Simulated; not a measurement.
# A computed series for NaBr: pressure series

Start from NaBr in the rock salt structure (space group Fm-3m, No. 225).

```xyz
2
Lattice="0.0000 3.0180 3.0180 3.0180 0.0000 3.0180 3.0180 3.0180 0.0000" Properties=species:S:1:pos:R:3 pbc="T T T"
Br     0.0000     0.0000     0.0000
Na     3.0180     3.0180     3.0180
```

Cell and atoms are relaxed at each pressure.

Levels (PAW): PBE (420 eV, scalar-relativistic without spin-orbit coupling); PBEsol (420 eV, no SOC).

The base cell above is that of PBE; each level relaxes its own structures.

```json
[
 {"case": "pressure −2 GPa", "band gap, PBE": "3.71 eV", "band gap, PBEsol": "___"},
 {"case": "pressure −1 GPa", "band gap, PBE": "3.91 eV", "band gap, PBEsol": "3.92 eV"},
 {"case": "pressure 1.8 GPa", "band gap, PBE": "4.30 eV", "band gap, PBEsol": "___"},
 {"case": "pressure 4.2 GPa", "band gap, PBE": "4.55 eV", "band gap, PBEsol": "4.52 eV"},
 {"case": "pressure 9 GPa", "band gap, PBE": "4.95 eV", "band gap, PBEsol": "4.91 eV"},
 {"case": "pressure 18 GPa", "band gap, PBE": "5.54 eV", "band gap, PBEsol": "5.50 eV"},
 {"case": "pressure 30 GPa", "band gap, PBE": "5.90 eV", "band gap, PBEsol": "5.61 eV"},
 {"case": "pressure 45 GPa", "band gap, PBE": "5.48 eV", "band gap, PBEsol": "___"},
 {"case": "pressure 60 GPa", "band gap, PBE": "5.10 eV", "band gap, PBEsol": "___"}
]
```

Q: Some entries are withheld; estimate them.

A: 
- pressure −2 GPa, band gap, PBEsol: 3.75 eV
- pressure 1.8 GPa, band gap, PBEsol: 4.28 eV
- pressure 45 GPa, band gap, PBEsol: 5.18 eV
- pressure 60 GPa, band gap, PBEsol: 4.80 eV

The two levels differ by at most about 0.30 eV. They disagree on the order of pressure 60 GPa and pressure 9 GPa.

Load acts through the strain it causes; cell and atoms are relaxed under it. No phonon test of stability was made. Competing high-pressure phases were not computed.
